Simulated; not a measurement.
Start of a relaxation of (Sn)7/(MgTe)7 zinc blende (110) superlattice on MgTe (MgTe held in this type, which need not be the stable form):

```xyz
28
Lattice="4.6033 0.0000 0.0000 0.0000 6.5100 0.0000 0.0000 0.0000 32.8119" Properties=species:S:1:pos:R:3 pbc="T T T"
Sn     0.0000     0.0000     0.0000
Sn     2.3016     1.6275     0.0000
Sn     2.3016     3.2550     2.3858
Sn     0.0000     4.8825     2.3858
Sn     0.0000     0.0000     4.7716
Sn     2.3016     1.6275     4.7716
Sn     2.3016     3.2550     7.1573
Sn     0.0000     4.8825     7.1573
Sn     0.0000     0.0000     9.5431
Sn     2.3016     1.6275     9.5431
Sn     2.3016     3.2550    11.9289
Sn     0.0000     4.8825    11.9289
Sn     0.0000     0.0000    14.3147
Sn     2.3016     1.6275    14.3147
Mg     2.3016     3.2550    16.6584
Te     0.0000     4.8825    16.6584
Mg     0.0000     0.0000    18.9600
Te     2.3016     1.6275    18.9600
Mg     2.3016     3.2550    21.2616
Te     0.0000     4.8825    21.2616
Mg     0.0000     0.0000    23.5633
Te     2.3016     1.6275    23.5633
Mg     2.3016     3.2550    25.8649
Te     0.0000     4.8825    25.8649
Mg     0.0000     0.0000    28.1665
Te     2.3016     1.6275    28.1665
Mg     2.3016     3.2550    30.4682
Te     0.0000     4.8825    30.4682
```

Level of theory: PBE (plane waves to 420 eV, PAW). Scalar-relativistic, without spin–orbit coupling. Its k-point mesh 7×5×1, Fermi–Dirac width 0.01 eV.

Held fixed: cell quantities a, b, angles; free forces relaxed under 0.02 eV/Å.

What does it relax into, and how much energy is released?

The energy falls by 0.336 eV, and the end has space group Pmm2, which the start had and the run cannot lower.

```xyz
28
Lattice="4.6033 0.0000 0.0000 0.0000 6.5100 0.0000 0.0000 0.0000 32.9395" Properties=species:S:1:pos:R:3 pbc="T T T"
Sn     0.0000    -0.0132     0.2078
Sn     2.3016     1.6325    -0.1286
Sn     2.3016     2.9892     2.3902
Sn     0.0000     4.6645     2.4281
Sn     0.0000    -0.2201     4.7956
Sn     2.3016     1.4518     4.8007
Sn     2.3016     3.0325     7.1852
Sn     0.0000     4.7042     7.1852
Sn     0.0000    -0.2201     9.5748
Sn     2.3016     1.4518     9.5696
Sn     2.3016     2.9892    11.9802
Sn     0.0000     4.6645    11.9422
Sn     0.0000    -0.0132    14.1626
Sn     2.3016     1.6325    14.4990
Mg     2.3016     3.3683    16.7357
Te     0.0000     5.0174    16.7285
Mg     0.0000     0.1800    19.0345
Te     2.3016     1.7925    19.0763
Mg     2.3016     3.4230    21.3667
Te     0.0000     5.0503    21.3387
Mg     0.0000     0.1589    23.6549
Te     2.3016     1.7871    23.6549
Mg     2.3016     3.4230    25.9432
Te     0.0000     5.0503    25.9712
Mg     0.0000     0.1800    28.2754
Te     2.3016     1.7925    28.2336
Mg     2.3016     3.3683    30.5742
Te     0.0000     5.0174    30.5814
```
